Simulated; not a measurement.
# hcp Ti (0 0 1) on Si0.875Ge0.125, ordered (1 1 1), C on 2 of 4 substrate sites at each interface (film strained to the substrate, started from cuts of the bulks and a machine-learned relaxation)

A periodic stack without vacuum, hcp Ti (0 0 1) on Si0.875Ge0.125, ordered (1 1 1), C on 2 of 4 substrate sites at each interface (film strained to the substrate, started from cuts of the bulks and a machine-learned relaxation): substrate slab C4Si32Ge4, film Ti28, surface cells [[1, -1], [0, 1]] and [[1, 3], [-3, -2]], film strained by 0.0 and 0.0 %, outermost planes GeSi/Si and Ti/Ti as cut, which need not be the usual terminations and can put a slab off its formula.

The start was prepared with a machine-learned potential, and the result is one local minimum, with the in-plane cell held and forces under 0.04 eV/Å; here the Ti film has lost its flat hcp layers, and Ti and substrate atoms interpenetrate at both interfaces, so that the gaps between outermost planes are negative. The name gives the starting cuts, not the final structure.

Level of theory: PBE (plane waves to 420 eV, PAW). Scalar-relativistic, without spin–orbit coupling; the runs are not spin-polarised; PBE gaps are too small against experiment. Its k-point mesh 4×4×1, Fermi–Dirac width 0.05 eV.

- interface area = 52.4 Å²
- period = 23.12 Å
- gaps between the outermost planes at the two interfaces = -3.01 and -1.58 Å
- Si–Ti contacts across the interfaces within 1.22 times the sum of covalent radii = 54, mean 2.71 Å
- C–Ti contacts across the interfaces within 1.22 times the sum of covalent radii = 20, mean 2.15 Å
- Ge–Ti contacts across the interfaces within 1.22 times the sum of covalent radii = 3, mean 2.79 Å

```
CELL_PARAMETERS angstrom
      7.77863     0.00002     0.05423
     -3.88998     6.73707    -0.01631
     -3.36689     2.74565    23.10334
ATOMIC_POSITIONS crystal
  C  0.09755 0.25254 0.00620
  C  0.67198 0.82159 0.98290
  Si 0.15909 0.22962 0.09414
  Si 0.67827 0.69893 0.11380
  Si 0.56772 0.36935 0.97423
  Si 0.18083 0.73353 0.99158
  Si 0.65267 0.21154 0.06481
  Si 0.17393 0.73817 0.09507
  Ge 0.83674 0.49110 0.13240
  Si 0.36540 0.06569 0.12894
  Si 0.86081 0.48246 0.23666
  Si 0.36049 0.99946 0.23153
  Si 0.33689 0.54491 0.13248
  Si 0.82766 0.03827 0.14257
  Si 0.35306 0.48207 0.23479
  Si 0.86523 0.99165 0.24180
  Ge 0.52641 0.80678 0.26882
  Si 0.03700 0.30957 0.27362
  Si 0.55036 0.76305 0.37315
  Si 0.05757 0.26678 0.37476
  Si 0.03658 0.80720 0.26767
  Si 0.53404 0.31030 0.26964
  Si 0.05374 0.76098 0.37140
  Si 0.55763 0.27027 0.37322
  Ge 0.22841 0.07975 0.40943
  Si 0.72996 0.58962 0.40689
  Si 0.24470 0.04157 0.51454
  Si 0.75036 0.55757 0.51026
  Si 0.72826 0.08550 0.40449
  Si 0.22748 0.58329 0.40805
  Si 0.75487 0.02405 0.50619
  Si 0.26205 0.54248 0.51013
  Ge 0.91648 0.36100 0.53748
  Si 0.42841 0.86673 0.54138
  C  0.92317 0.32363 0.62390
  C  0.45146 0.80658 0.62124
  Si 0.43227 0.36228 0.54907
  Si 0.93143 0.85324 0.56034
  Si 0.38376 0.21583 0.64798
  Si 0.78670 0.59284 0.74675
  Ti 0.11294 0.26194 0.68473
  Ti 0.75744 0.30891 0.68860
  Ti 0.43117 0.90873 0.69677
  Ti 0.75712 0.01346 0.61926
  Ti 0.13774 0.63331 0.61642
  Ti 0.50100 0.59091 0.67291
  Ti 0.02939 0.86963 0.67217
  Ti 0.14211 0.86872 0.78884
  Ti 0.44615 0.25145 0.75743
  Ti 0.11305 0.57051 0.73685
  Ti 0.77878 0.92838 0.74740
  Ti 0.09290 0.19435 0.81106
  Ti 0.43406 0.57398 0.79999
  Ti 0.83249 0.66003 0.85490
  Ti 0.23873 0.33996 0.92148
  Ti 0.86466 0.34769 0.83143
  Ti 0.54024 0.96367 0.82150
  Ti 0.89297 0.05338 0.93004
  Ti 0.21740 0.65299 0.88271
  Ti 0.58672 0.68359 0.91066
  Ti 0.16161 0.95773 0.90239
  Ti 0.24309 0.07065 0.02111
  Ti 0.52029 0.26815 0.87229
  Ti 0.53210 0.00138 0.96219
  Ti 0.82421 0.01862 0.04243
  Ti 0.91753 0.38992 0.96642
  Ti 0.40178 0.56619 0.01793
  Ti 0.84178 0.67911 0.02245
```
